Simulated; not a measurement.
Step 1 of the relaxation of Zn interstitial in zinc-blende InAs, charge 0: positions (Å) and forces (eV/Å). All values below come from PBE, PAW (plane waves to 420 eV). 2×2×2 shifted k-points, no spin polarisation. The relaxation began from host sites, with small random moves. Other starts of this defect can end lower.

```
65
Lattice="12.3714 0.0000 0.0000 0.0000 0.0000 -12.3714 0.0000 12.3714 0.0000" Properties=species:S:1:pos:R:3:forces:R:3 pbc="T T T"
In    -0.0390     0.0008    -0.0456   -0.2642   -0.4027    0.9184
In    -0.0243     3.1392    -3.0634   -0.2776    0.1716   -0.3248
In     3.0765     3.0966     0.0576    0.3302    0.3774   -0.0417
In     3.0577    -0.0453    -3.1105    0.4866   -0.0133   -0.2027
As     1.5129     4.6716    -1.5086    0.3880    0.0139   -0.1935
As     1.4927     1.5713    -4.6489    0.2600   -0.0385   -0.1175
As     4.6616     1.5956    -1.5204   -0.1261   -0.3059   -0.2178
As     4.6476     4.6413    -4.6365   -0.0919   -0.0328   -0.0095
In    -0.0030     6.1810    -0.0071   -0.1888    0.2882    0.2428
In    -0.0048     9.2854    -3.0896    0.0373   -0.1277   -0.0291
In     3.0944     9.2857     0.0052    0.1468   -0.1791    0.1247
In     3.1018     6.1868    -3.0927   -0.1215    0.0275    0.0049
As     1.5293    10.7932    -1.4985    0.0408   -0.1975   -0.3146
As     1.5468     7.7403    -4.6430   -0.0351   -0.0634    0.0583
As     4.6306     7.7298    -1.5469    0.0897    0.0652    0.0229
As     4.6385    10.8161    -4.6376    0.0061    0.0262   -0.0226
In    -0.0021    -0.0087    -6.1850   -0.0427   -0.0364   -0.1018
In    -0.0059     3.0872    -9.2748    0.0672   -0.0525    0.0225
In     3.0971     3.0986    -6.1911   -0.0316   -0.0441    0.0119
In     3.0864     0.0024    -9.2727    0.2050   -0.1590    0.1614
As     1.5434     4.6310    -7.7339   -0.0019    0.1353    0.0001
As     1.5974     1.5351   -10.7954   -0.6441   -0.0633    0.0949
As     4.6369     1.5392    -7.7272    0.0373    0.0053    0.0270
As     4.6313     4.6353   -10.8262    0.1404    0.1101    0.1284
In    -0.0086     6.1873    -6.1834    0.1028    0.0049   -0.0497
In    -0.0010     9.2803    -9.2698    0.1006   -0.0667   -0.0266
In     3.0977     9.2744    -6.1793   -0.0677   -0.0049   -0.0881
In     3.0986     6.1921    -9.2811   -0.0909   -0.0053    0.0589
As     1.5550    10.8235    -7.7345   -0.0412   -0.0254    0.0846
As     1.5524     7.7365   -10.8301   -0.0933   -0.0289    0.0591
As     4.6371     7.7408    -7.7312    0.0622   -0.0634    0.0123
As     4.6421    10.8333   -10.8230   -0.0059   -0.0209    0.0191
In     6.1810     0.0059    -0.0049    0.0669    0.0230    0.0371
In     6.1904     3.0986    -3.0978    0.0601    0.0147    0.0129
In     9.2743     3.0950     0.0077   -0.0359   -0.0638   -0.0857
In     9.2810    -0.0084    -3.0948   -0.3108   -0.1520   -0.1658
As     7.7233     4.6379    -1.5449    0.0867    0.0547    0.0046
As     7.7241     1.5483    -4.6355    0.0955   -0.0246   -0.0457
As    10.7984     1.5034    -1.5787   -0.3031    0.4884    0.1610
As    10.8223     4.6324    -4.6341   -0.0794    0.1438   -0.0501
In     6.1861     6.1897     0.0081   -0.0357   -0.0091   -0.0881
In     6.1887     9.2792    -3.1013    0.0122   -0.0785    0.1384
In     9.2835     9.2711    -0.0007   -0.0315    0.0511   -0.0305
In     9.2709     6.1864    -3.0975   -0.0003    0.0168    0.1125
As     7.7255    10.8232    -1.5406    0.0417   -0.0209   -0.0332
As     7.7269     7.7249    -4.6407    0.0497    0.0791   -0.0321
As    10.8269     7.7401    -1.5500   -0.0545   -0.0923   -0.0127
As    10.8231    10.8174    -4.6347   -0.0106    0.0128   -0.0677
In     6.1858    -0.0061    -6.1791    0.0120    0.0818   -0.0460
In     6.1849     3.0854    -9.2736   -0.0296   -0.0040    0.0172
In     9.2786     3.1016    -6.1877   -0.0680   -0.1244   -0.0456
In     9.2792     0.0009    -9.2875   -0.0501    0.0583    0.0586
As     7.7244     4.6428    -7.7352    0.0032    0.0060    0.0497
As     7.7274     1.5538   -10.8229    0.0210   -0.0774    0.0023
As    10.8256     1.5386    -7.7278   -0.0652    0.0132   -0.0163
As    10.8192     4.6357   -10.8190    0.0597    0.0167   -0.0414
In     6.1839     6.1879    -6.1772   -0.0269    0.0201   -0.0997
In     6.1899     9.2833    -9.2722   -0.0422   -0.0309   -0.0756
In     9.2811     9.2724    -6.1917   -0.0736    0.0305    0.0242
In     9.2698     6.1837    -9.2782   -0.0180    0.0218   -0.0290
As     7.7243    10.8265    -7.7362    0.1053    0.0004    0.0570
As     7.7308     7.7346   -10.8335    0.0066    0.0048    0.1085
As    10.8170     7.7312    -7.7363    0.0223   -0.0338   -0.0025
As    10.8328    10.8254   -10.8205   -0.0517    0.0001   -0.0510
Zn     1.5140     1.4960    -1.5466    0.2679    0.2796   -0.0771
```

The cell's energy here lies 0.27 eV above the relaxed end, reached after 4 steps.
